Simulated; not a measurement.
# Pressure series in ScCuO2

The parent structure is ScCuO$_{2}$ (space group P6_3/mmc, No. 194).

Space group P6₃/mmc (No. 194); a = b = 3.2028 Å, c = 11.2844 Å, α = β = 90.00°, γ = 120.00°

```
atom  site  symmetry       x       y       z
----  ----  --------  ------  ------  ------
Sc      2a      -3m.  0.0000  0.0000  0.0000
Cu      2c      -6m2  0.3333  0.6667  0.2500
O       4f       3m.  0.3333  0.6667  0.0895
```

Cell and atoms are relaxed at each pressure.

The values are results of DFT with PBEsol, PAW potentials and a 420 eV plane-wave cutoff, no spin-orbit coupling, not measurements.

```tsv
P (GPa)	V (Å³/atom)
-2.00	12.715
-1.00	12.621
0.30	12.504
0.70	12.470
1.50	12.401
3.00	12.278
5.00	12.122
7.50	11.940
10.00	11.769
```

### Question
Fit a third-order Birch–Murnaghan equation of state.

### Answer
Least squares on P(V) = (3B₀/2)[(V₀/V)^(7/3) − (V₀/V)^(5/3)]·[1 + (3/4)(B₀′ − 4)((V₀/V)^(2/3) − 1)] gives V₀ = 12.53 Å³/atom, B₀ = 141 GPa and B₀′ = 3.9.

Between the base and pressure 10 GPa the gap moves from 2.33 eV to 2.27 eV, a mean slope of -6.1 meV/GPa.

Load acts through the strain it causes; cell and atoms are relaxed under it. Whether these cells are dynamically stable was not tested. No other phases were tried under pressure. No Hubbard U is applied. All final runs are without spin polarisation.
